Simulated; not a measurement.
**Ligand and proton exchange on Si surfaces**

Thin periodic slabs, each step in the surface cell of its own model. Method: PBE-D3(BJ) (plane waves to 420 eV, PAW). Barriers come from a climbing-image nudged elastic band between relaxed ends, or a saddle search from its top (force threshold 0.05 eV/Å), without zero-point or thermal terms. Both energies count from the reagent already at the surface, and the by-product is still in the cell at the end, so they aren't energies against free gas molecules. Cells are small and meshes coarse, so shifts of a tenth of an eV or more with better settings are possible. Spin is allowed only where an open shell was expected (on metallic slabs mostly not); no spin-orbit coupling or Hubbard U; saddle order mostly unchecked; each end was relaxed from one prepared geometry.

| step | reaction energy (eV) | barrier (eV) |
|---|---|---|
| Si(100)-2x1:H: TMA exchanges a ligand with a surface Si-H group and alkane forms | -0.49 | 0.80 |
| Si(100)-2x1:H with one OH: HfCl4 exchanges a ligand with a surface O-H group and HCl forms | 0.43 | 0.57 |
| Si(100)-2x1:H with one OH: HF replaces a surface OH group, which leaves as water | -0.27 | 0.89 |
| Si(100)-2x1:H with two NH2: NH3 attacks the fragment of TMA (twice exchanged) and alkane forms, starting from the surface left by an earlier step (the surface fragment of TMA exchanges a second ligand with a neighbouring N-H group), after CH4 has left | 0.37 | 1.35 |
| Si(100)-2x1:H with one OH: H2O attacks the fragment of TMA (once exchanged) and alkane forms, starting from the surface left by an earlier step (TMA exchanges a ligand with a surface O-H group and alkane forms), after CH4 has left | -0.81 | 0.48 |
| Si(111):H with one OH: H2O attacks the fragment of TMA (twice exchanged) and alkane forms, starting from the surface left by an earlier step (the surface fragment of TMA exchanges a second ligand with a neighbouring Si-H group), after CH4 has left | -0.34 | 0.88 |
| Si(100)-2x1:H with two NH2: TMI exchanges a ligand with a surface N-H group and alkane forms | -0.21 | ? |

### Question
Fit a straight line of barrier against reaction energy to the complete rows, predict the missing barrier, and say how far such a line can be trusted here.

### Answer
Means: reaction energy -0.185, barrier 0.828 eV. Sum of products of deviations 0.344, sum of squared deviations of the reaction energy 1.201, so slope = 0.29 and intercept = 0.88 eV; the rows scatter about the line by 0.25 eV (root mean square). Prediction: 0.29 x (-0.21) + 0.88 = 0.82 eV. The computed barrier is 1.12 eV, a miss of 0.30 eV, more than the scatter of the fit. The scatter is nearly as large as the spread of the barriers (0.28 eV), so the reaction energy explains little in this set.

Here TMA is trimethylaluminium monomer, Al(CH3)3; TMI is trimethylindium.
